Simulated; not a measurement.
K₂PtCl₆ (Fm-3m, No. 225, 9 atoms in the cell; start COD 2105524) was calculated with B3LYP (VWN-RPA form) (plane waves, PAW).

Numerical settings: plane-wave cutoff 460 eV, 4×4×4 k mesh, Fermi–Dirac smearing 0.01 eV, scalar-relativistic PAW data made under PBE.

Cell (measured lattice):

```cif
data_Cl24K8Pt4
_chemical_formula_sum 'Pt4 K8 Cl24'
_space_group_name_H-M_alt 'Fm-3m'
_space_group_IT_number 225
_space_group_name_Hall '-F 4 2 3'
_cell_length_a 9.74300
_cell_length_b 9.74300
_cell_length_c 9.74300
_cell_angle_alpha 90.000
_cell_angle_beta 90.000
_cell_angle_gamma 90.000
loop_
_atom_site_label
_atom_site_type_symbol
_atom_site_symmetry_multiplicity
_atom_site_Wyckoff_symbol
_atom_site_fract_x
_atom_site_fract_y
_atom_site_fract_z
_atom_site_occupancy
Pt1 Pt 4 a 0.00000 0.00000 0.00000 1
K1 K 8 c 0.25000 0.25000 0.25000 1
Cl1 Cl 24 e 0.00000 0.00000 0.23740 1
```
(The calculation used a cell of 9 atoms; values per cell refer to that cell.)

Q: Estimate the band gap and Γ–Γ gap that the calculation returns.

A: 
- band gap: 3.53 eV (on the SCF k mesh)
- Γ–Γ gap: 4.74 eV

Note: the file's cell can be that of a phase stable at another temperature; cell and atoms aren't relaxed at this level (largest force component 0.48 eV/Å, pressure 3.2 GPa).

Spin–orbit coupling is not included.

The computed numbers hold no vibrational or temperature effects.
